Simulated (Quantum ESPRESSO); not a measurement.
Input and output of a self-consistent single point for Sc5Si3 (P6_3/mcm, 16 atoms in the cell) (Quantum ESPRESSO)

Computed with PBEsol, GBRV 1.5 ultrasoft (PBESOL) pseudopotentials (plane waves; Quantum ESPRESSO 7.5).

Input as run:

```fortran
&control
  calculation = 'scf'
  prefix = 'run'
  outdir = './work'
  pseudo_dir = './'
  tprnfor = .true.
  tstress = .true.
/
&system
  ibrav = 0
  nat = 16
  ntyp = 2
  ecutwfc = 50
  ecutrho = 400
  occupations = 'smearing'
  smearing = 'fd'
  degauss = 0.0036749
/
&electrons
  conv_thr = 1e-10
/
ATOMIC_SPECIES
Sc    44.9559  sc_pbesol_v1.uspp.F.UPF
Si    28.0850  si_pbesol_v1.uspp.F.UPF
CELL_PARAMETERS angstrom
   7.8950200673     0.0000000000     0.0000000000
  -3.9475100337     6.8372879417     0.0000000000
   0.0000000000     0.0000000000     5.8451300000
ATOMIC_POSITIONS angstrom
Sc   -2.9939889850    5.1857410394    4.3838475000
Sc   -0.9535210486    1.6515469023    1.4612825000
Sc    1.9070420973    0.0000000000    1.4612825000
Sc    5.9879779701    0.0000000000    4.3838475000
Sc    0.9535210486    1.6515469023    4.3838475000
Sc    2.9939889850    5.1857410394    1.4612825000
Sc    0.0000000000    4.5581919611    2.9225650000
Sc    3.9475100337    2.2790959806    2.9225650000
Sc    3.9475100337    2.2790959806    0.0000000000
Sc    0.0000000000    4.5581919611    0.0000000000
Si    3.1160065202    0.0000000000    4.3838475000
Si    4.7790135471    0.0000000000    1.4612825000
Si    1.5580032601    2.6985408048    1.4612825000
Si    2.3895067736    4.1387471369    4.3838475000
Si   -1.5580032601    2.6985408048    4.3838475000
Si   -2.3895067736    4.1387471369    1.4612825000
K_POINTS automatic
3 3 4  0 0 0
```

Output, abridged:

```
     Message from routine setup:
     using ibrav=0 with symmetry is DISCOURAGED, use correct ibrav instead
     G-vector sticks info
     --------------------
     sticks:   dense  smooth     PW     G-vecs:    dense   smooth      PW
     Sum        6145    3067    847               287747   101767   14973

     bravais-lattice index     =            0
     lattice parameter (alat)  =      14.9194  a.u.
     unit-cell volume          =    2129.2560 (a.u.)^3
     number of atoms/cell      =           16
     number of atomic types    =            2
     number of electrons       =       134.00
     number of Kohn-Sham states=           80
     kinetic-energy cutoff     =      50.0000  Ry
     charge density cutoff     =     400.0000  Ry
     scf convergence threshold =      1.0E-10
     mixing beta               =       0.7000
     number of iterations used =            8  plain     mixing
     Exchange-correlation= SLA  PW   PSX  PSC
                           (   1   4  10   8   0   0   0)

     crystal axes: (cart. coord. in units of alat)
               a(1) = (   1.000000   0.000000   0.000000 )
               a(2) = (  -0.500000   0.866025   0.000000 )
               a(3) = (   0.000000   0.000000   0.740357 )

     reciprocal axes: (cart. coord. in units 2 pi/alat)
               b(1) = (  1.000000  0.577350 -0.000000 )
               b(2) = (  0.000000  1.154701  0.000000 )
               b(3) = (  0.000000 -0.000000  1.350701 )

     ./sc_pbesol_v1.uspp.F.UPF
     Pseudo is Ultrasoft + core correction, Zval = 11.0
     Using radial grid of  849 points,  6 beta functions with:
     Q(r) pseudized with  6 coefficients,  rinner =    1.200   1.200   1.200
                                                       1.200   1.200

     ./si_pbesol_v1.uspp.F.UPF
     Pseudo is Ultrasoft + core correction, Zval =  4.0
     Using radial grid of  899 points,  6 beta functions with:
   [... lines left out ...]
        15        Si     tau(  15) = (  -0.1973400   0.3418029   0.5552674  )
        16        Si     tau(  16) = (  -0.3026600   0.5242225   0.1850891  )

     number of k points=     9  Fermi-Dirac smearing, width (Ry)=  0.0037
                       cart. coord. in units 2pi/alat
        k(    1) = (   0.0000000   0.0000000   0.0000000), wk =   0.0555556
        k(    2) = (   0.0000000   0.0000000   0.3376751), wk =   0.1111111
        k(    3) = (   0.0000000   0.0000000  -0.6753503), wk =   0.0555556
        k(    4) = (   0.0000000   0.3849002   0.0000000), wk =   0.3333333
        k(    5) = (   0.0000000   0.3849002   0.3376751), wk =   0.6666667
        k(    6) = (   0.0000000   0.3849002  -0.6753503), wk =   0.3333333
        k(    7) = (   0.3333333   0.5773503   0.0000000), wk =   0.1111111
        k(    8) = (   0.3333333   0.5773503   0.3376751), wk =   0.2222222
        k(    9) = (   0.3333333   0.5773503  -0.6753503), wk =   0.1111111

     Dense  grid:   287747 G-vectors     FFT dimensions: (  96,  96,  72)

     Smooth grid:   101767 G-vectors     FFT dimensions: (  72,  72,  50)

     Initial potential from superposition of free atoms

     starting charge     133.9736, renormalised to     134.0000
     Self-consistent Calculation

     iteration #  1     ecut=    50.00 Ry     beta= 0.70
     Davidson diagonalization with overlap
     ethr =  1.00E-02,  avg # of iterations =  2.0

     Threshold (ethr) on eigenvalues was too large:
     Diagonalizing with lowered threshold

     Davidson diagonalization with overlap
     ethr =  4.63E-04,  avg # of iterations =  3.9

     total energy              =   -1000.41056555 Ry
     estimated scf accuracy    <       0.66514138 Ry

     iteration #  2     ecut=    50.00 Ry     beta= 0.70
     Davidson diagonalization with overlap
     ethr =  4.96E-04,  avg # of iterations =  7.6

     total energy              =    -999.69511446 Ry
     estimated scf accuracy    <       7.12015647 Ry

     iteration #  3     ecut=    50.00 Ry     beta= 0.70
     Davidson diagonalization with overlap
     ethr =  4.96E-04,  avg # of iterations =  7.7

     total energy              =   -1000.59135003 Ry
     estimated scf accuracy    <       1.34636125 Ry

   [... 9 blocks of this kind left out ...]

     iteration # 13     ecut=    50.00 Ry     beta= 0.70
     Davidson diagonalization with overlap
     ethr =  2.42E-12,  avg # of iterations =  7.8

     total energy              =   -1000.75221871 Ry
     estimated scf accuracy    <          1.0E-09 Ry

     iteration # 14     ecut=    50.00 Ry     beta= 0.70
     Davidson diagonalization with overlap
     ethr =  7.82E-13,  avg # of iterations =  3.1
     End of self-consistent calculation

          k = 0.0000 0.0000 0.0000 ( 12685 PWs)   bands (ev):

   -39.3668 -39.3476 -39.3475 -39.3475 -39.3389 -39.3389 -39.2114 -39.2101
   -39.1368 -39.1365 -18.2678 -18.2602 -18.1654 -18.1545 -18.1523 -18.1523
   -18.1186 -18.1186 -18.1090 -18.1090 -18.1018 -18.0600 -18.0521 -18.0521
   -18.0515 -18.0515 -18.0275 -18.0275 -18.0167 -17.9976 -17.9225 -17.9225
   -17.9220 -17.9220 -17.8842 -17.8842 -17.8839 -17.8839 -17.6533 -17.6527
     0.7149   2.2806   2.2806   3.1887   3.1887   3.2829   5.4511   6.0257
     6.6586   6.6586   6.8752   7.2412   7.2412   7.2934   7.2934   8.2181
     8.2181   8.5149   8.6232   8.6339   8.6339   9.0328   9.0328   9.0362
     9.4183   9.4932   9.5122   9.5122   9.5370  10.1568  10.1568  10.3689
    10.6432  10.7238  10.7238  11.1139  11.2739  11.2739  11.5107  11.5284

          k = 0.0000 0.0000 0.3377 ( 12757 PWs)   bands (ev):

   -39.3639 -39.3504 -39.3463 -39.3463 -39.3402 -39.3402 -39.2005 -39.1995
   -39.1477 -39.1475 -18.2042 -18.1819 -18.1677 -18.1677 -18.1546 -18.1421
   -18.1344 -18.1344 -18.0878 -18.0852 -18.0852 -18.0554 -18.0478 -18.0478
   -18.0369 -18.0369 -18.0354 -18.0276 -18.0276 -17.9991 -17.9200 -17.9200
   -17.9191 -17.9191 -17.8932 -17.8932 -17.8920 -17.8920 -17.7415 -17.7407
     0.9704   2.4267   2.4267   2.6610   3.1002   3.1002   5.7470   6.2187
     6.2187   6.7318   6.9080   6.9080   7.1262   7.6481   8.0354   8.0354
     8.2205   8.2205   8.5946   8.8018   8.8018   8.8530   8.9572   8.9572
     9.0983   9.5863   9.5863   9.5940   9.9733   9.9733  10.2238  10.5479
    10.5817  10.8355  10.8857  10.8857  11.1904  11.1904  11.6400  11.6400

   [... 7 blocks of this kind left out ...]

     the Fermi energy is     9.8010 ev

!    total energy              =   -1000.75221871 Ry
     estimated scf accuracy    <          6.0E-11 Ry
     smearing contrib. (-TS)   =      -0.00522107 Ry
     internal energy E=F+TS    =   -1000.74699764 Ry

     The total energy is F=E-TS. E is the sum of the following terms:
     one-electron contribution =    -372.04817032 Ry
     hartree contribution      =     221.31157931 Ry
   [... lines left out ...]
     atom    4 type  1   force =    -0.00324960   -0.00000000   -0.00000000
     atom    5 type  1   force =     0.00162480    0.00281424    0.00000000
     atom    6 type  1   force =    -0.00162480   -0.00281424    0.00000000
     atom    7 type  1   force =    -0.00000000   -0.00000000    0.00000000
     atom    8 type  1   force =    -0.00000000    0.00000000    0.00000000
     atom    9 type  1   force =     0.00000000   -0.00000000    0.00000000
     atom   10 type  1   force =    -0.00000000   -0.00000000    0.00000000
     atom   11 type  2   force =     0.00114165    0.00000000    0.00000000
     atom   12 type  2   force =    -0.00114165   -0.00000000    0.00000000
     atom   13 type  2   force =     0.00057083    0.00098870   -0.00000000
     atom   14 type  2   force =    -0.00057083   -0.00098870   -0.00000000
     atom   15 type  2   force =    -0.00057083    0.00098870   -0.00000000
     atom   16 type  2   force =     0.00057083   -0.00098870    0.00000000

     Total force =     0.008437     Total SCF correction =     0.000026

          total   stress  (Ry/bohr**3)                   (kbar)     P=      -30.07
  -0.00019878  -0.00000000   0.00000000          -29.24       -0.00        0.00
  -0.00000000  -0.00019878   0.00000000           -0.00      -29.24        0.00
   0.00000000   0.00000000  -0.00021562            0.00        0.00      -31.72

   JOB DONE.
```

The run converged in 14 iterations.

The starting cell comes from a database of computed structures (which also holds hypothetical and non-ambient phases and stackings), without a prior relaxation at this level. With a pressure of about -3 GPa the cell is away from its equilibrium volume at this level.

Cost on one core of a shared machine: roughly 10 min.
